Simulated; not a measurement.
Start of a relaxation of a bare Mo wire along [100], 45 atoms a period:

```xyz
45
Lattice="27.0000 0.0000 0.0000 0.0000 27.0000 0.0000 0.0000 0.0000 3.1600" Properties=species:S:1:pos:R:3 pbc="T T T"
Mo     5.6000    11.9200     1.5800
Mo     5.6000    15.0800     1.5800
Mo     7.1800    10.3400     0.0000
Mo     7.1800    13.5000     0.0000
Mo     7.1800    16.6600     0.0000
Mo     8.7600     8.7600     1.5800
Mo     8.7600    11.9200     1.5800
Mo     8.7600    15.0800     1.5800
Mo     8.7600    18.2400     1.5800
Mo    10.3400     7.1800     0.0000
Mo    10.3400    10.3400     0.0000
Mo    10.3400    13.5000     0.0000
Mo    10.3400    16.6600     0.0000
Mo    10.3400    19.8200     0.0000
Mo    11.9200     5.6000     1.5800
Mo    11.9200     8.7600     1.5800
Mo    11.9200    11.9200     1.5800
Mo    11.9200    15.0800     1.5800
Mo    11.9200    18.2400     1.5800
Mo    11.9200    21.4000     1.5800
Mo    13.5000     7.1800     0.0000
Mo    13.5000    10.3400     0.0000
Mo    13.5000    13.5000     0.0000
Mo    13.5000    16.6600     0.0000
Mo    13.5000    19.8200     0.0000
Mo    15.0800     5.6000     1.5800
Mo    15.0800     8.7600     1.5800
Mo    15.0800    11.9200     1.5800
Mo    15.0800    15.0800     1.5800
Mo    15.0800    18.2400     1.5800
Mo    15.0800    21.4000     1.5800
Mo    16.6600     7.1800     0.0000
Mo    16.6600    10.3400     0.0000
Mo    16.6600    13.5000     0.0000
Mo    16.6600    16.6600     0.0000
Mo    16.6600    19.8200     0.0000
Mo    18.2400     8.7600     1.5800
Mo    18.2400    11.9200     1.5800
Mo    18.2400    15.0800     1.5800
Mo    18.2400    18.2400     1.5800
Mo    19.8200    10.3400     0.0000
Mo    19.8200    13.5000     0.0000
Mo    19.8200    16.6600     0.0000
Mo    21.4000    11.9200     1.5800
Mo    21.4000    15.0800     1.5800
```

All values below come from PBE (plane waves to 420 eV, PAW). Mesh 1×1×20. No spin polarisation, so a magnetic state wasn't tested. Periodic along z alone, with about 11 Å of vacuum beside it. An idealised model, cut from the bulk lattice. Values not marked SOC lack spin–orbit coupling. Fermi–Dirac width 0.05 eV. Atoms and the period are free.

Task: What does it relax into, and how much energy is released?

Result: The free energy falls by 2.621 eV a period.

```xyz
45
Lattice="27.0000 0.0000 0.0000 0.0000 27.0000 0.0000 0.0000 0.0000 3.1242" Properties=species:S:1:pos:R:3 pbc="T T T"
Mo     5.8303    11.8637     1.5621
Mo     5.8303    15.1363     1.5621
Mo     7.2066    10.4013     0.0000
Mo     7.1576    13.5000     0.0000
Mo     7.2066    16.5987     0.0000
Mo     8.8233     8.8233     1.5621
Mo     8.7877    11.9151     1.5621
Mo     8.7877    15.0849     1.5621
Mo     8.8233    18.1767     1.5621
Mo    10.4013     7.2066     0.0000
Mo    10.3340    10.3340     0.0000
Mo    10.3534    13.5000     0.0000
Mo    10.3340    16.6660     0.0000
Mo    10.4013    19.7934     0.0000
Mo    11.8637     5.8303     1.5621
Mo    11.9151     8.7877     1.5621
Mo    11.9247    11.9247     1.5621
Mo    11.9247    15.0753     1.5621
Mo    11.9151    18.2123     1.5621
Mo    11.8637    21.1697     1.5621
Mo    13.5000     7.1576     0.0000
Mo    13.5000    10.3534     0.0000
Mo    13.5000    13.5000     0.0000
Mo    13.5000    16.6466     0.0000
Mo    13.5000    19.8424     0.0000
Mo    15.1363     5.8303     1.5621
Mo    15.0849     8.7877     1.5621
Mo    15.0753    11.9247     1.5621
Mo    15.0753    15.0753     1.5621
Mo    15.0849    18.2123     1.5621
Mo    15.1363    21.1697     1.5621
Mo    16.5987     7.2066     0.0000
Mo    16.6660    10.3340     0.0000
Mo    16.6466    13.5000     0.0000
Mo    16.6660    16.6660     0.0000
Mo    16.5987    19.7934     0.0000
Mo    18.1767     8.8233     1.5621
Mo    18.2123    11.9151     1.5621
Mo    18.2123    15.0849     1.5621
Mo    18.1767    18.1767     1.5621
Mo    19.7934    10.4013     0.0000
Mo    19.8424    13.5000     0.0000
Mo    19.7934    16.5987     0.0000
Mo    21.1697    11.8637     1.5621
Mo    21.1697    15.1363     1.5621
```
